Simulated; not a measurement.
SrCl2 (fluorite, Fm-3m): three-phonon plus isotope scattering at 300 K, which omits the four-phonon, boundary and defect scattering of a real crystal, from the program (plane waves, PAW) with several functionals, beside measured values. Phonon and k meshes: PBEsol 3×3×3 / 6×6×6; PBE 3×3×3 / 6×6×6. Unless called populations, κ holds the coherence term between modes besides the Boltzmann populations. Scattering mesh 13×13×13. Misses against the measured value stand in brackets.

```
quantity                                      PBEsol          PBE  measured
--------------------------------------  ------------  -----------  --------
lattice thermal conductivity (W/(m K))  3.07 (+33 %)  2.10 (-9 %)      2.30
```

Static volumes: PBEsol 27.47, PBE 29.09 Å³/atom. The lattice thermal conductivity falls with the volume in this order; PBE lies closest to the measured value, and PBE is low by 9 %.

These misses hold whatever the vibrational approximation and the meshes add; that part was not separated from the functional's.

Measured values: Plata, Jose J., Usanmaz, Demet, Nath, Pinku et al., arXiv (Cornell University) (2016), arXiv:1611.05481.

The PAW data sets were generated under PBE and serve the other functionals too.

The program is a code for electronic structure.
